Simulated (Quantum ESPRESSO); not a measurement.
# A self-consistent single point of FePt (P4/mmm, 2 atoms in the cell) with Quantum ESPRESSO

Method: LDA (PZ), PSlibrary ultrasoft (LDA) pseudopotentials (plane waves; Quantum ESPRESSO 7.5).

This input was run:

```fortran
&control
   calculation = 'scf'
   outdir = './work'
   pseudo_dir = './'
   tprnfor = .true.
   tstress = .true.
/
&system
   ibrav = 6
   celldm(1) = 5.1551728680
   celldm(3) = 1.370000000000
   nat = 2
   ntyp = 2
   ecutwfc = 55
   ecutrho = 550
   occupations = 'smearing'
   smearing = 'mp'
   degauss = 0.0099958
   nspin = 2
   starting_magnetization(1) = 0.500
   starting_magnetization(2) = 0.100
/
&electrons
   conv_thr = 1.0e-11
   mixing_beta = 0.3
/
ATOMIC_SPECIES
Fe    55.8450  Fe.pz-n-rrkjus_psl.1.0.0.UPF
Pt   195.0840  Pt.pz-n-rrkjus_psl.1.0.0.UPF
ATOMIC_POSITIONS crystal
Fe    0.0000000000    0.0000000000    0.0000000000
Pt    0.5000000000    0.5000000000    0.5000000000
K_POINTS automatic
14 14 11  1 1 1
```

Output (repeated stretches shortened):

```
     file Fe.pz-n-rrkjus_psl.1.0.0.UPF: wavefunction(s)  3D renormalized
     file Pt.pz-n-rrkjus_psl.1.0.0.UPF: wavefunction(s)  6S renormalized
     G-vector sticks info
     --------------------
     sticks:   dense  smooth     PW     G-vecs:    dense   smooth      PW
     Sum        1177     473    145                40909    10297    1835

     bravais-lattice index     =            6
     lattice parameter (alat)  =       5.1552  a.u.
     unit-cell volume          =     187.6939 (a.u.)^3
     number of atoms/cell      =            2
     number of atomic types    =            2
     number of electrons       =        18.00
     number of Kohn-Sham states=           13
     kinetic-energy cutoff     =      55.0000  Ry
     charge density cutoff     =     550.0000  Ry
     scf convergence threshold =      1.0E-11
     mixing beta               =       0.3000
     number of iterations used =            8  plain     mixing
     Exchange-correlation= LDA
                           (   1   1   0   0   0   0   0)

     crystal axes: (cart. coord. in units of alat)
               a(1) = (   1.000000   0.000000   0.000000 )
               a(2) = (   0.000000   1.000000   0.000000 )
               a(3) = (   0.000000   0.000000   1.370000 )

     reciprocal axes: (cart. coord. in units 2 pi/alat)
               b(1) = (  1.000000  0.000000  0.000000 )
               b(2) = (  0.000000  1.000000  0.000000 )
               b(3) = (  0.000000  0.000000  0.729927 )

     ./Fe.pz-n-rrkjus_psl.1.0.0.UPF
     Pseudo is Ultrasoft + core correction, Zval =  8.0
     Using radial grid of 1191 points,  6 beta functions with:
     Q(r) pseudized with 0 coefficients

     ./Pt.pz-n-rrkjus_psl.1.0.0.UPF
     Pseudo is Ultrasoft + core correction, Zval = 10.0
     Using radial grid of 1277 points,  6 beta functions with:
     Q(r) pseudized with 0 coefficients

     atomic species   valence    mass     pseudopotential
     Fe                8.00    55.84500     Fe( 1.00)
     Pt               10.00   195.08400     Pt( 1.00)

     Starting magnetic structure
     atomic species   magnetization
     Fe              0.500
     Pt              0.100

     16 Sym. Ops., with inversion, found

   Cartesian axes

     site n.     atom                  positions (alat units)
         1        Fe     tau(   1) = (   0.0000000   0.0000000   0.0000000  )
         2        Pt     tau(   2) = (   0.5000000   0.5000000   0.6850000  )

     number of k points=   168  Methfessel-Paxton smearing, width (Ry)=  0.0100

     Number of k-points >= 100: set verbosity='high' to print them.

     Dense  grid:    40909 G-vectors     FFT dimensions: (  40,  40,  54)

     Smooth grid:    10297 G-vectors     FFT dimensions: (  25,  25,  36)

     Initial potential from superposition of free atoms

     starting charge      17.9995, renormalised to      18.0000

     Self-consistent Calculation

     iteration #  1     ecut=    55.00 Ry     beta= 0.30
     Davidson diagonalization with overlap
     ethr =  1.00E-02,  avg # of iterations =  2.8

     total energy              =    -126.08476674 Ry
     estimated scf accuracy    <       0.39275936 Ry

     total magnetization       =     3.11 Bohr mag/cell
     absolute magnetization    =     3.11 Bohr mag/cell

     iteration #  2     ecut=    55.00 Ry     beta= 0.30
     Davidson diagonalization with overlap
     ethr =  2.18E-03,  avg # of iterations =  2.0

     total energy              =    -126.15143909 Ry
     estimated scf accuracy    <       0.82237416 Ry

     total magnetization       =     3.53 Bohr mag/cell
     absolute magnetization    =     3.54 Bohr mag/cell

     iteration #  3     ecut=    55.00 Ry     beta= 0.30
     Davidson diagonalization with overlap
     ethr =  2.18E-03,  avg # of iterations =  1.1

     total energy              =    -126.21727240 Ry
     estimated scf accuracy    <       0.02822013 Ry

     total magnetization       =     3.33 Bohr mag/cell
     absolute magnetization    =     3.35 Bohr mag/cell

   [... 13 blocks of this kind left out ...]

     iteration # 17     ecut=    55.00 Ry     beta= 0.30
     Davidson diagonalization with overlap
     ethr =  3.03E-12,  avg # of iterations =  1.8

     total energy              =    -126.23161577 Ry
     estimated scf accuracy    <          1.9E-10 Ry

     total magnetization       =     3.23 Bohr mag/cell
     absolute magnetization    =     3.33 Bohr mag/cell

     iteration # 18     ecut=    55.00 Ry     beta= 0.30
     Davidson diagonalization with overlap
     ethr =  1.06E-12,  avg # of iterations =  2.2

     Magnetic moment per site  (integrated on atomic sphere of radius R)
     atom   1 (R=0.406)  charge=  6.7698  magn=  2.8674
     atom   2 (R=0.406)  charge=  7.8525  magn=  0.3897

     End of self-consistent calculation

     Number of k-points >= 100: set verbosity='high' to print the bands.

     the Fermi energy is    14.7195 ev

!    total energy              =    -126.23161577 Ry
     estimated scf accuracy    <          3.0E-12 Ry
     smearing contrib. (-TS)   =      -0.00009391 Ry
     internal energy E=F+TS    =    -126.23152186 Ry

     The total energy is F=E-TS. E is the sum of the following terms:
     one-electron contribution =      18.15117333 Ry
     hartree contribution      =      13.13308158 Ry
     xc contribution           =     -53.91325485 Ry
     ewald contribution        =    -103.60252192 Ry

     total magnetization       =     3.23 Bohr mag/cell
     absolute magnetization    =     3.33 Bohr mag/cell

     convergence has been achieved in  18 iterations

     Forces acting on atoms (cartesian axes, Ry/au):

     atom    1 type  1   force =     0.00000000    0.00000000    0.00000000
     atom    2 type  2   force =     0.00000000    0.00000000    0.00000000

     Total force =     0.000000     Total SCF correction =     0.000000

          total   stress  (Ry/bohr**3)                   (kbar)     P=     -132.42
  -0.00093054   0.00000000   0.00000000         -136.89        0.00        0.00
   0.00000000  -0.00093054   0.00000000            0.00     -136.89        0.00
   0.00000000   0.00000000  -0.00083939            0.00        0.00     -123.48

   JOB DONE.
```

The run converged in 18 iterations.

The starting cell comes from a database of computed structures (which also holds hypothetical and non-ambient phases and stackings), without a prior relaxation at this level. The magnetic order is the one reached from the typed start; others were not searched systematically. With a pressure of about -13 GPa the cell is away from its equilibrium volume at this level.

Cost on one core of a shared machine: roughly 3 min.
